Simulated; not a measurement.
Input for TiS2 on TiS2 (TiS2 octahedral (1T); facing atoms over hollows or bridges):

Input:
```yaml
crystal:
  lattice:
    - [3.371984316, 0.0, 0.0]
    - [-1.685992158, 2.920224081, 0.0]
    - [0.0, 0.0, 26.82]
  atoms:
    - { symbol: S, position: [0.6666667, 0.3333333, 0.3355705] }
    - { symbol: Ti, position: [0.0, 0.0, 0.3888889] }
    - { symbol: S, position: [0.3333333, 0.6666667, 0.4422073] }
    - { symbol: S, position: [0.0, 0.0, 0.5577927] }
    - { symbol: Ti, position: [0.3333333, 0.6666667, 0.6111111] }
    - { symbol: S, position: [0.6666667, 0.3333333, 0.6644295] }
  symmetry: { detect: true }
basis:
  ecutwfc: 420
  ecutrho_ratio: 4
  xc_grid: 2
kpoints:
  mp_grid: { grid: [15, 15, 1] }
hamiltonian:
  xc: pbe
  dispersion: none
  pseudopotentials: { kind: paw }
scf:
  n_extra_bands: 15
  occupations: { method: fermi_dirac, width: 0.05 }
output:
  forces: true
  eigenstates:
    kpoints:
      - [0.0, 0.0, 0]
      - [0.333333, 0.333333, 0]
      - [-0.5, 0.0, 0]
      - [0.166667, 0.166667, 0]
    e_range: [-3, 3.5]
    localisation: true
efield:
  axis: 3
  dipole_correction: true
relax:
  f_tol: 0.012
  max_steps: 80
```

These are PBE (plane waves to 420 eV, PAW) values and carry that method's errors. No spin–orbit coupling; the runs are not spin-polarised. Its k-point mesh 15×15×1, Fermi–Dirac width 0.05 eV. A dipole correction is on. The cell is held fixed. No dispersion term is included, so most of the van der Waals attraction between the two layers is missing and their relaxed spacing isn't realistic (too wide).

**Question.** What does the end of the output print (band table and long remarks left out, numbers rounded to eight decimals)?

**Answer.** 
```
SCF converged after 7 iterations
Free energy (F): -8615.376387 eV
Harris-Foulkes:  -8615.376387 eV  (|F-HF|=1.80e-8)
Internal energy: -8615.370021 eV  (E = F + TS)
E sigma→0 (E₀):  -8615.373204 eV
Entropy (-TS):   -0.006366 eV (-1.061 meV/atom)
Fermi energy:    0.101379 eV
Dipole field:    D = 0.000000 V/Å  (p = 0.000000 e·Å, saw-weighted, corrected)
Work function:   Φ+ = 5.7867 eV   Φ− = 5.7867 eV
Levels:          The Fermi level and band energies are counted from a zero that moves with the ramp; work functions are not
--- Per-component energies (eV) ---
  E_band       = -797.309545
  E_kinetic    = 971.055158
  E_local      = -30902.343089  (includes V_loc(G=0)·N_el)
  E_nonlocal   = 125.398725
  E_hartree    = 14980.601470
  E_xc         = -584.910183
  E_vxc        = -595.540128  (∫ρ·V_xc dr)
  E_paw        = -4493.649617  (= ΣΔE_a)
  E_vpaw       = -357.085831  (= ΣTr[D̂ρ^β])
  E_aug_tail   = 0.000272  (compensation charges beyond the density's cutoff)
  E_efield     = 0.000000  (sawtooth field / dipole correction)
  E_vefield    = 0.000000  (∫n·V_field dr)
  E_ewald      = 11288.477244
  E_smearing   = -0.006366  (= −TS)
  E_closure    = 0.000000  (closes the sum)
  Σ components = -8615.376387   (vs F -8615.376387, Δ=0.00e0)
--- Forces (eV/Å), atoms counted from 1 ---
  atom   1  S      0.00000000     0.00000000    -0.00034942
  atom   2  Ti    0.00000000    0.00000000    -0.00029971
  atom   3  S     0.00000000    0.00000000     0.00038292
  atom   4  S      0.00000000     0.00000000    -0.00038295
  atom   5  Ti     0.00000000     0.00000000     0.00029955
  atom   6  S     0.00000000    0.00000000     0.00034962
  max |Σ_I F_I| component: 2.22e-8 eV/Å
--- Relaxed structure (8 steps of the walk, 7 accepted, 0 SCFs on fresh bases) ---
  F+E_penalty+E_count = -8615.37638683 eV   max|allowed force component| = 3.829e-4 eV/Å
  atoms:
    - { symbol: S, position: [0.66666667, 0.33333333, 0.31797078] }
    - { symbol: Ti, position: [0.0, 0.0, 0.37155912] }
    - { symbol: S, position: [0.33333333, 0.66666667, 0.42512931] }
    - { symbol: S, position: [0.0, 0.0, 0.57487069] }
    - { symbol: Ti, position: [0.33333333, 0.66666667, 0.62844088] }
    - { symbol: S, position: [0.66666667, 0.33333333, 0.68202922] }
```

Cost: about 3 core-minutes (a rough figure).
